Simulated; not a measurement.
**Electron-phonon data for S (R-3m)**

Input:

```
CELL_PARAMETERS angstrom
     -0.65873     1.97065    -0.51465
      0.00331     0.00461     2.14061
      2.07782     0.00461    -0.51465
ATOMIC_POSITIONS crystal
  S  0.00000 0.00000 0.00000
```

Computed with PBE, DFPT electron-phonon coupling, linearised Boltzmann equation (plane waves, PAW, scalar-relativistic). Geometry: relaxed at a pressure of 160 GPa with this functional, without spin-orbit coupling. x, y and z are the Cartesian axes of the cell above, not the crystal's principal axes; the tensors' off-diagonal parts are left out.

| Property | Value |
|---|---|
| resistivity at 300 K | 2.1 (x), 2.7 (y), 1.89 (z) μΩ·cm |
| resistivity at 77 K | 0.070 (x), 0.089 (y), 0.063 (z) μΩ·cm |
| electron mean free path at 300 K (weighted by the current that each state carries) | 17.5 (x), 18.1 (y), 17.3 (z) nm |
| resistivity times mean free path for one path shared by all states (from the Fermi surface's area) | 3.4 (x), 4.5 (y), 3.0 (z) ×10⁻¹⁶ Ω·m² |
| electron-phonon coupling λ | 0.69 |
| transport coupling λ_tr | 0.69 (x), 0.68 (y), 0.69 (z) |
| logarithmic mean phonon energy | 38 meV |
| density of states at the Fermi level | 0.146 states/(eV·spin·cell) |
| Drude plasma energy | 18.6 (x), 16.7 (y), 19.3 (z) eV |
| Tc for μ* = 0.10 (anisotropic Eliashberg) | 15.6 K |
| Tc for μ* = 0.13 (anisotropic Eliashberg) | 11.8 K |

A metal at this level (no band gap). Only scattering by harmonic phonons is included (no impurities, grain boundaries, electron-electron scattering or thermal expansion). Spin-orbit coupling is left out. The squared frequency of the phonon mode least converged on the k mesh is uncertain by 20 %. Halving the electron mesh (40x40x40) moves the resistivity by up to 1 % at 300 K, the mean free path by up to 2 %, the coupling by up to 2 %, Tc by up to 5 %. Smearing 0.20 eV; phonons on a 7x7x7 q mesh, which this run doesn't test and which matters most at low temperature. Tc comes from the anisotropic Migdal-Eliashberg equations with μ*, a chosen number, referred to 45 meV.

S (R-3m) is not the form stable at room temperature and pressure; it is a high-pressure form, computed here at 160 GPa.
